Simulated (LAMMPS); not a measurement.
Films of Al with 10 % of Al sites Cu, run as liquids at 1170 K. The MEAM film is not a plain liquid: it is partly ordered, with a sharp, dense layer of Al at its surface.

Models:
- EAM-type AlCu.adp: classical MD, pair style adp, file AlCu.adp (LAMMPS); Apostol and Mishin, Phys Rev B 83, 054116 (2011)
- EAM-type AlCu.eam.alloy: classical MD, pair style eam/alloy, file AlCu.eam.alloy (LAMMPS); Cai and Ye, Phys Rev B, 54, 8398-8410 (1996)
- MEAM AlSiMgCuFe.meam: classical MD, pair style meam, file AlSiMgCuFe.meam (LAMMPS); Jelinek, Groh, Horstemeyer, Houze, Kim, Wagner, Moitra and Baskes, Phys Rev B, 85, 245102 (2012)

```json
[
 {"potential": "EAM-type AlCu.adp", "surface tension": "0.73 ± 0.03 N/m", "excess energy": "0.88 J/m²", "rough cost (ms per atom and simulated ps)": "3 to 10"},
 {"potential": "EAM-type AlCu.eam.alloy", "surface tension": "0.288 ± 0.010 N/m", "excess energy": "0.54 J/m²", "rough cost (ms per atom and simulated ps)": "1 to 3"},
 {"potential": "MEAM AlSiMgCuFe.meam", "surface tension": "0.77 ± 0.04 N/m", "excess energy": "0.12 J/m²", "rough cost (ms per atom and simulated ps)": "3 to 10"}
]
```

Costs are rough: whole-run CPU time with set-up and analysis, from shared machines, in bands a factor of about three wide.

The ± values are statistical; the model's systematic error is not in them.

The fraction of solid-like atoms is 0.13 in the MEAM film and 0.002 in the other two. The MEAM tension and excess energy therefore belong to a partly ordered film with a layered surface, and don't compare like for like with the two liquid films.
